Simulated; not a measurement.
For Y (model structure, Im-3m, No. 229, 1 atoms in the cell), LDA (PAW) gives:

lattice parameter a: 3.911 Å
bulk modulus: 43.4 GPa
cohesive energy: 4.79 eV/atom

**Question.** What does r²SCAN (plane waves, PAW) give for the same quantities?

**Answer.** 
- lattice constant a: 4.067 Å (rises by 4.0 %)
- bulk modulus: 38.7 GPa (drops by 11 %)
- cohesive energy: 3.98 eV/atom (falls by 0.81 eV/atom)

Changes are worked out from the printed values.

Unless a cell is named, each level is at its own relaxed cell (LDA 29.91, r²SCAN 33.63 Å³/atom).

The crystal itself was run without spin with LDA, r²SCAN; a magnetic state was not tried in these runs. The free atom behind the cohesive energy was taken with one unpaired electron in LDA but three in r²SCAN (the real Y atom's ground state has one), so the change in cohesive energy also includes this change of atomic state.

Caveats: the bulk modulus is −V dP/dV from two relaxed cells at ±2 % in volume (LDA, r²SCAN). The program's density-functional and Hartree–Fock values are scalar-relativistic unless marked +SOC, with PAW data made under PBE.

A model structure was made by putting elements into a prototype or built by hand; it is no filed structure, need not be a known phase, and can be a saddle point held by its symmetry.

The program is a quantum-chemistry and plane-wave code.
